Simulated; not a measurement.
Rocksalt MgS under load (space group R-3m), r2SCAN with spin-orbit coupling, rigid bands. Condition of this run: uniaxial stress along [111] of 1 GPa (compression positive) (the target of the relaxation). Band gap 3.40 eV, N_c = 1.74e19 cm⁻³ and N_v = 4.09e19 cm⁻³ at 300 K, direction-averaged conductivity masses of 0.365 mₑ (electrons) and 0.977 mₑ (holes). Take k_BT = 0.02585 eV.

### Question
What thermal injection velocity √(2k_BT/πm) limits a ballistic channel?

### Answer
8.91e6 cm/s for electrons and 5.44e6 cm/s for holes, a ratio of √(m_h/m_e) = 1.64, for dilute carriers and direction-averaged masses. Under this load holes are much lighter along [111] than across it, so their real limit depends on the channel's direction.

### Question
Find the intrinsic carrier density and the intrinsic Fermi level.

### Answer
n_i = √(N_c N_v) exp(−E_g/2k_BT) = 2.67e19 × exp(−65.76) = 7.4e-10 cm⁻³. The level lies (k_BT/2) ln(N_v/N_c) = 11 meV from mid-gap (positive towards the conduction band). Each 0.1 eV added to the gap lowers n_i by a factor of 6.9.

### Question
A film of it is 3 nm thick. Estimate the confinement energies in an infinite well.

### Answer
ħ²π²/(2m t²) = 0.376 eV·nm²/(m/mₑ × t²) gives 114 meV for electrons and 42.8 meV for holes, so the gap would widen to about 3.56 eV. Finite barriers and nonparabolic bands lower this, and with several valleys or bands the heaviest mass along the normal sets the lowest level, not this average.

Rigid bands with the computed gap; masses take one relaxation time for all states.
